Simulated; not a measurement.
The reference is ZnS in the wurtzite structure (space group P6_3mc, No. 186; a = 3.845 Å, c = 6.306 Å). Axes: x lies along a and z along c of the hexagonal cell.

Level of theory: PBE (plane waves to 420 eV, PAW, scalar-relativistic without spin-orbit coupling).

Perturbation: tensor shear ε_yz = +3.50 % (engineering shear γ = 0.0700), atoms relaxed at fixed cell.

Task: What does the calculation give for the energy relative to the base after the change?

Result: The energy goes up by 8.5 meV/atom.

Task: How does this affect the stress?

Result: The stress (xx, yy, zz, yz, xz, xy; compression positive) comes out as (0.08, -0.13, 0.06, -1.92, 0.00, 0.00) GPa.

The cells carry an imposed strain or load. Stability against distortions was not tested.

The program is a quantum-chemistry and plane-wave code.
